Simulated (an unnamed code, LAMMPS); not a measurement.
Crystalline Si sphere of radius 0.6 nm in amorphous Si, 1000 atoms. Cell 27.35 × 27.35 × 27.35 Å, Si1000, 1000 atoms. Prepared with modified Tersoff potential of Kumagai et al. (Si.tersoff.mod) in LAMMPS: the sphere held while the rest melts and cools at 10 K/ps, then all annealed 20 ps at 900 K and minimised. 

Basis: localised support functions (accuracy medium) on a full density matrix. k-points: zone centre alone; occupations: Fermi-Dirac, 0.030 eV; spin polarisation not allowed. No spin-orbit coupling.

Geometry partly relaxed: the largest remaining force component is 0.407 eV/Å.

### Question
Predict the energy, gap and bonding from PBE, support functions at accuracy medium on the grid of 420 eV (unnamed code).

### Answer

energy over the perfect crystal(s), per atom: 0.199 eV/atom
electronic character of the cell: no gap resolved at this smearing
coordination (neighbours within 2.813 Å): 0.8 % 3-fold, 90.3 % 4-fold, 8.6 % 5-fold, 0.3 % 6-fold
Si-Si bonds, mean ± spread: 2.395 ± 0.070 Å
bond angles, mean ± spread: 108.4° ± 13.8°
pressure: -0.28 GPa
